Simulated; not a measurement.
A 95-atom cell of Se vacancy in bulk 2H WSe2, charge 0, off equilibrium (a step of a relaxation). Level of theory: PBE-D3(BJ), PAW (plane waves to 420 eV). 2×2×2 Γ-centred k-points, no spin polarisation. The relaxation began from the geometry relaxed at the charge before, with small random moves.

```
95
Lattice="13.115 0.000 0.000 -6.558 11.358 0.000 0.000 0.000 12.788" Properties=species:S:1:pos:R:3 pbc="T T T"
W      0.002     1.892     3.186
W      1.502     1.018     9.656
Se     0.007     1.920    11.433
Se     1.647     0.947     1.514
Se     1.607     0.930     4.894
W     -1.641     4.727     3.200
W     -0.017     3.666     9.675
Se    -1.619     4.649     7.907
Se    -1.613     4.725    11.279
Se     0.004     3.790     1.515
Se    -0.001     3.816     4.873
W     -3.277     7.568     3.201
W     -1.635     6.607     9.571
Se    -3.280     7.561     7.892
Se    -3.269     7.568    11.251
Se    -1.637     6.631     1.516
Se    -1.643     6.629     4.882
W     -4.926    10.411     3.198
W     -3.281     9.473     9.572
Se    -4.999    10.482     7.924
Se    -4.907    10.439    11.274
Se    -3.281     9.464     1.511
Se    -3.280     9.470     4.878
W      3.282     1.896     3.197
W      4.910     0.940     9.569
Se     3.157     1.908     7.942
Se     3.261     1.871    11.277
Se     4.923     0.950     1.515
Se     4.916     0.952     4.886
W      1.636     4.732     3.193
W      3.252     3.765     9.603
Se     1.571     4.632     7.952
Se     1.609     4.731    11.273
Se     3.280     3.790     1.510
Se     3.271     3.785     4.884
W      0.000     7.579     3.201
W      1.634     6.607     9.571
Se     0.000     7.563     7.884
Se     0.005     7.564    11.245
Se     1.640     6.627     1.511
Se     1.637     6.623     4.878
W     -1.638    10.414     3.203
W     -0.003     9.459     9.564
Se    -1.651    10.410     7.886
Se    -1.639    10.412    11.241
Se    -0.005     9.469     1.514
Se     0.001     9.467     4.887
W      6.553     1.890     3.200
W      8.208     0.941     9.573
Se     6.562     1.891     7.891
Se     6.552     1.880    11.251
Se     8.195     0.948     1.511
Se     8.202     0.948     4.887
W      4.921     4.737     3.200
W      6.557     3.781     9.584
Se     4.901     4.712     7.907
Se     4.919     4.723    11.265
Se     6.555     3.781     1.516
Se     6.553     3.784     4.880
W      3.282     7.570     3.202
W      4.920     6.621     9.584
Se     3.283     7.567     7.885
Se     3.273     7.577    11.254
Se     4.919     6.631     1.516
Se     4.920     6.628     4.880
W      1.633    10.410     3.199
W      3.289     9.468     9.568
Se     1.654    10.414     7.882
Se     1.639    10.413    11.246
Se     3.279     9.464     1.510
Se     3.278     9.470     4.886
W      9.833     1.893     3.203
W     11.575     1.029     9.623
Se     9.940     1.897     7.890
Se     9.851     1.870    11.280
Se    11.471     0.949     1.518
Se    11.474     0.938     4.846
W      8.201     4.735     3.200
W      9.867     3.762     9.596
Se     8.221     4.717     7.904
Se     8.203     4.721    11.265
Se     9.832     3.784     1.512
Se     9.841     3.783     4.885
W      6.558     7.568     3.196
W      8.198     6.620     9.582
Se     6.562     7.595     7.911
Se     6.555     7.571    11.266
Se     8.192     6.628     1.519
Se     8.200     6.630     4.886
W      4.923    10.413     3.196
W      6.556     9.488     9.598
Se     5.000    10.500     7.921
Se     4.903    10.430    11.277
Se     6.558     9.458     1.515
Se     6.558     9.469     4.877
```

**Question.** Which atoms (counted from 1) feel the largest forces, and how much energy is released by the end of this relaxation?

**Answer.** 
| atom | Fx | Fy | Fz | size (eV/Å) |
|---|---|---|---|---|
| W7 | -0.05 | 0.15 | -0.70 | 0.72 |
| W73 | 0.24 | -0.23 | 0.62 | 0.70 |
| Se77 | 0.12 | 0.17 | 0.49 | 0.53 |
| Se20 | 0.45 | 0.24 | 0.09 | 0.52 |
| Se3 | -0.34 | -0.36 | 0.04 | 0.49 |
| Se11 | 0.02 | -0.45 | 0.11 | 0.47 |
Relaxation lowers the energy by 0.12 eV.
